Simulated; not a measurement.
In a bare NiAl wire along [100], square section, 18 atoms a period, spin-degenerate bands cross the Fermi level 11 times between Γ and the zone edge.

Calculation: PBE (plane waves to 420 eV, PAW). Mesh 1×1×22. No spin polarisation, so a magnetic state wasn't tested. It repeats along c; a and b span vacuum. An idealised model, cut from the bulk lattice and then relaxed: its period is 2.65 Å, against 2.89 Å in the bulk. Symmetry and one short period hold its shape; lower forms weren't sought.

Task: What are the conductance and the two-terminal resistance of a perfect, endless piece?

Result: Each crossing on the half of the zone with k > 0 has a partner at −k, so it gives one mode in each direction. Counting spin there are 22 modes, each carrying e²/h = 38.74 μS. G = 22 × 38.74 = 852.3 μS and R = 1/G = 1.17 kΩ, whatever the length. Scattering by phonons, roughness and contacts can only raise R.
